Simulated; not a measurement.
# A computed series for GaS: response to strain

Consider GaS in the beta-GaS type structure (space group P6_3/mmc, No. 194; a = 3.5906 Å, c = 15.4487 Å; layered, stacked along the Cartesian z axis). Axes: x lies along a and z along c of the hexagonal cell.

Strains are applied to the cell and any free atomic positions relax; under biaxial strain the out-of-plane vector relaxes too.

Computed with PBE-D3(BJ), without spin-orbit coupling.

Only one of these has a direct gap. Which?
A) biaxial strain −1.46 %, plane normal [001], relaxed out of plane
B) isotropic strain +0.74 %
C) isotropic strain −1.36 %
D) strain tensor (xx, yy, zz, yz, xz, xy) = (−0.75, −0.18, −1.49, +2.36, −0.89, +0.14) %
E) tensor shear ε_xz = −3.15 %

B, isotropic strain +0.74 %. Computed: isotropic strain +0.74 %: direct at Γ; strain tensor (xx, yy, zz, yz, xz, xy) = (−0.75, −0.18, −1.49, +2.36, −0.89, +0.14) %: indirect, Γ → U₂; tensor shear ε_xz = −3.15 %: indirect, Γ → V₂; isotropic strain −1.36 %: indirect, Γ → M; biaxial strain −1.46 %, plane normal [001], relaxed out of plane: indirect, Γ → M

Stability against distortions was not tested. k-point labels follow each cell's own Brillouin zone.
